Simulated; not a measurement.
Input and output of a self-consistent single point for a (111) slab of CaO (cut from a parent of space group no. 225; 24 atoms in the cell).

Computed with RPBE, PAW files made with PBE (plane waves).

```xyz
24
Lattice="6.7983 0.0000 0.0000 3.3991 5.8875 0.0000 0.0000 0.0000 18.9384" Properties=species:S:1:pos:R:3 pbc="T T T"
Ca     7.6481     4.4156     7.3877
Ca     2.5494     1.4719     7.3877
Ca     5.9485     1.4719     7.3877
Ca     4.2489     4.4156     7.3877
Ca     4.2489     2.4531    10.1631
Ca     9.3476     5.3969    10.1631
Ca     5.9485     5.3969    10.1631
Ca     7.6481     2.4531    10.1631
Ca     0.8498     0.4906    12.9384
Ca     5.9485     3.4344    12.9384
Ca     2.5494     3.4344    12.9384
Ca     4.2489     0.4906    12.9384
O      9.3476     5.3969     6.0000
O      4.2489     2.4531     6.0000
O      7.6481     2.4531     6.0000
O      5.9485     5.3969     6.0000
O      5.9485     3.4344     8.7754
O      0.8498     0.4906     8.7754
O      4.2489     0.4906     8.7754
O      2.5494     3.4344     8.7754
O      2.5494     1.4719    11.5508
O      7.6481     4.4156    11.5508
O      4.2489     4.4156    11.5508
O      5.9485     1.4719    11.5508
```

Reference input (self-consistent single point, DFT, PBE, plane waves, PAW files): kpoints.mp_grid.grid = 3 3 1; hamiltonian.xc = pbe; hamiltonian.pseudopotentials = {kind: paw} (the program's default PAW files); scf.occupations.method = fermi_dirac; scf.occupations.width = 0.05 eV; efield.axis = 3; efield.dipole_correction = true. This run's input differs from it in these lines:

Input:
```diff
@@ -33,3 +33,3 @@
 hamiltonian:
-  xc: pbe
+  xc: rpbe
   pseudopotentials: { paw: { folder: ./paw }, kind: paw }
```

The program printed (abridged):

```
SCF iter   1: F=—  HF=-28739.077533 eV  |F-HF|=—  |Δ(HF+E_count)|=         —  Δρ=1.05e-1  dr2=2.32e2  ethr=3.10e-3  p=0.000 e·Å  D=2.32e-5 V/Å  ΔV_dip=-0.00 eV  dr2_dipole=1.17e2  V_vac-E_F(+/−)=9.52/9.53 eV  ⟨swp⟩=11.7  Hψ=2173  notcnv=0  defer=5
all-band conjugate gradients solve this SCF's bands
efield: sawtooth ramp at fractional position 0.9500 (placed from the atoms, in the widest stretch of the axis that holds none …
   [... lines left out ...]
WARN: efield: at this solve's end the planar-averaged density reaches 3.61e-4 e/Å³ inside the ramp window [0.8972, 0.1028] (bound 1e-5 e/Å³) …
SCF 1 converged in 25 iterations: F = -28702.451509 eV  dr2 = 3.10e-8
Free energy (F): -28702.451509 eV
Internal energy: -28702.125637 eV  (E = F + TS)
E sigma→0 (E₀):  -28702.288573 eV
Entropy (-TS):   -0.325872 eV (-13.578 meV/atom)
Fermi energy:    0.700753 eV
Dipole field:    D = 0.280586 V/Å  (p = 1.175377 e·Å, saw-weighted, corrected)
Work function:   Φ+ = withheld (plateau slope 3.5e-2 eV/Å)   Φ− = 9.2697 eV
Levels:          The Fermi level and band energies are counted from a zero that moves with the ramp; work functions are not
Vacuum region:   at the solve's end the planar-averaged density reaches 3.61e-4 e/Å³ inside the ramp window [0.8972, 0.1028] (bound 1e-5 e/Å³)
--- Forces (eV/Å), atoms counted from 1 ---
  atom   1  Ca    -0.00000000     0.00000000    -2.49764827
   [... lines left out ...]
  atom  18  O      0.00000000    -0.00000000     1.43839386
  atom  19  O      0.00000000    -0.00000000     1.43839386
  atom  20  O      0.00000000    -0.00000000     1.43839386
  atom  21  O      0.00000000    -0.00000000     1.12552996
  atom  22  O      0.00000000    -0.00000000     1.12552996
  atom  23  O      0.00000000    -0.00000000     1.12552996
  atom  24  O      0.00000000    -0.00000000     1.12552996
```

The run converged in 25 iterations. Against the reference run the largest force goes from 2.449 to 2.498 eV/Å.

The starting cell comes from a database of computed structures (which also holds hypothetical and non-ambient phases and stackings), without a prior relaxation at this level. The slab is cut from that crystal, and its faces are unrelaxed. It is polar: the lower face ends in O and the upper in Ca, with nothing added to compensate them, so its missing gap and large dipole are not those of bulk CaO. Spin polarisation is off, though cut faces can carry moments; the slab shows no gap. Forces in this geometry exceed 1 eV/Å.

Cost on one core of a shared machine: roughly 70 s.
